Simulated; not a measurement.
Step by step: formation energy of BaO2 (I4/mmm) from the elements

This concerns the formation energy of BaO2 (I4/mmm) from the elements. Reaction: Ba (bcc) + O2 (gas) → BaO2 (I4/mmm). The sign is products less reactants. The value is per atom of the solid.

BaO2 (I4/mmm), 3 atoms in the cell. Conventional cell: a = 3.8360 Å, b = 3.8360 Å, c = 6.9229 Å, α = 90.00°, β = 90.00°, γ = 90.00°.

Method: PAW, neutral cells at 0 K with nuclei at rest, on structures from PBE. The program runs with its PAW set soft_1. A dispersion term (D3(BJ), or D4 for r2SCAN) was computed beside these levels and is taken off wherever the name lacks it. Space groups of crystals are read within 0.01 Å. Spin-orbit coupling is left out.

Total energies of the cells in eV, at zero smearing width. They compare only within one column; the weights balance every element.

| cell | atoms | weight | PBE |
|---|---|---|---|
| BaO2 (I4/mmm) | 3 | +1 | -7085.29157 |
| Ba (bcc) | 1 | −1 | -5949.69929 |
| O2 (gas) | 2 | −1 | -1129.95062 |

PBE: (-7085.29157) − (-5949.69929) − (-1129.95062) = -5.642 eV; dividing by 3 atoms gives -1.88 eV/atom.

What follows from the PBE value: A formula unit of BaO2 has 3 atoms, so it forms with -1.8806 × 3 = -5.642 eV, or -544.4 kJ/mol at 96.485 kJ/mol per eV.
